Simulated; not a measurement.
Start of a relaxation of a one-dimensional Br body, 2 atoms a period:

```
CELL_PARAMETERS angstrom
     12.50000     0.00000     0.00000
      0.00000    11.00000     0.00000
      0.00000     0.00000     3.35123
ATOMIC_POSITIONS crystal
  Br 0.44376 0.50000 0.00000
  Br 0.55624 0.50000 0.50000
```

Calculation: PBE (plane waves to 420 eV, PAW). Mesh 1×1×90. No spin polarisation. It repeats along c; a and b span vacuum. A hypothetical model. Values not marked SOC lack spin–orbit coupling. Fermi–Dirac width 0.02 eV. Atoms and the period are free within the symmetry of the start, which keeps the nearest Br–Br distances along the zigzag equal, so the atoms can't pair into Br₂ molecules.

Q: What does it relax into, and how much energy is released?

A: The free energy falls by 3.086 eV a period.

```
CELL_PARAMETERS angstrom
     12.50000     0.00000     0.00000
      0.00000    11.00000     0.00000
      0.00000     0.00000     3.14071
ATOMIC_POSITIONS crystal
  Br 0.40917 0.50000 0.00000
  Br 0.59083 0.50000 0.50000
```
